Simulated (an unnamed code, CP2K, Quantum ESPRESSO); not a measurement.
# LiLaO3 (Pm-3m, 5 atoms in the cell) computed with different codes at matched settings

Self-consistent single point.

```yaml
crystal:
  lattice:
    - [3.82263, 0.00000, 0.00000]
    - [0.00000, 3.82263, 0.00000]
    - [0.00000, 0.00000, 3.82263]
  atoms:
    - { symbol: Li, position: [0.50000, 0.50000, 0.50000] }
    - { symbol: La, position: [0.00000, 0.00000, 0.00000] }
    - { symbol: O, position: [0.50000, 0.50000, 0.00000] }
    - { symbol: O, position: [0.00000, 0.50000, 0.50000] }
    - { symbol: O, position: [0.50000, 0.00000, 0.50000] }
```

Shared settings, as the unnamed code writes them: kpoints.mp_grid.grid = 6 6 6; scf.occupations.method = fermi_dirac; scf.occupations.width = 0.0073 Ry. Potentials and cutoffs stand in the table.

```
code                                                                                             model  pressure (GPa)       cutoff
----------------  ------------------------------------------------------------------------------------  --------------  -----------
CP2K              LDA (Pade form), GPW, DZVP-MOLOPT-SR-GTH basis, GTH-PADE potentials (GTH_POTENTIALS)          -10.73  grid 500 Ry
Quantum ESPRESSO                                   LDA (PZ), GBRV 1.5 ultrasoft (LDA) pseudopotentials          -12.06        40 Ry
unnamed                                                            LDA (PW92), PAW files made with PBE          -13.01      default
```

The spread over the programs that give each value: pressure within 2.28 GPa.

CP2K uses small atom-centred bases, whose incompleteness enters pressures, forces and empty levels differently from a plane-wave cutoff. The unnamed code's pressure is given at a fixed set of plane waves, as the other plane-wave codes print theirs; with its correction for the finite basis it is -12.43 GPa (the shift of 0.58 GPa shows how far the cutoff is from converged). The same LDA comes in different parametrisations, which differ slightly. In the pressure, CP2K (by 1.80) lies more than 1 GPa from the median of the plane-wave programs.

The starting cell comes from a database of computed structures (which also holds hypothetical and non-ambient phases and stackings), without a prior relaxation at this level.

Left out of this page: Elk and FLEUR (not drawn, or without a comparable value).

Keys are those of the unnamed code.
